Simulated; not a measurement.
The parent structure is PbS in the rock salt structure (space group Fm-3m, No. 225; a = 5.903 Å).

Modification: Pt takes the place of S on all its sites, then cell and atoms are relaxed.

Levels (PAW, earlier PAW set): PBEsol (420 eV, spin-orbit coupling left out); r2SCAN (500 eV, spin-orbit coupling left out).

The geometry is relaxed with PBEsol.

| Quantity | Value |
|---|---|
| PBEsol pressure | 0.0 GPa |

Question: How does going to r2SCAN change the pressure?

Answer: The pressure goes from zero to 2.4 GPa.

Single points use the geometry relaxed with PBEsol. Their cutoffs differ, which shifts pressures a little. No phonon test of stability was made. As relaxed here, PtPb is a hypothetical phase, not in the database extracts checked. The final runs are not spin-polarised.
